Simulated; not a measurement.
**Response to strain in PbTe**

Base system: PbTe in the rock salt structure (space group Fm-3m, No. 225; a = 6.4421 Å). Axes: x, y, z lie along the cube axes.

Strains are applied to the cell and any free atomic positions relax; under biaxial strain the out-of-plane vector relaxes too.

Method: PBEsol (PAW, no SOC).

| biaxial strain, plane normal [111], relaxed out of plane (%) | out-of-plane strain (%) |
|---|---|
| 0 | 0.00 |
| 0.42 | -0.44 |
| 0.83 | ? |
| 1.25 | -1.34 |
| 1.67 | -1.79 |
| 2.08 | -2.24 |
| 2.5 | -2.70 |

Problem. Fit ε⊥ = −νε + γε² (strains in %) to the rows shown and predict the withheld row.

Solution. Least squares on the printed values gives ν = 1.06 (the biaxial Poisson response) and γ = -0.009 (largest residual 0.01 %); this predicts -0.88 %, and the run gives -0.88 %, in agreement.

No phonon test of stability was made.
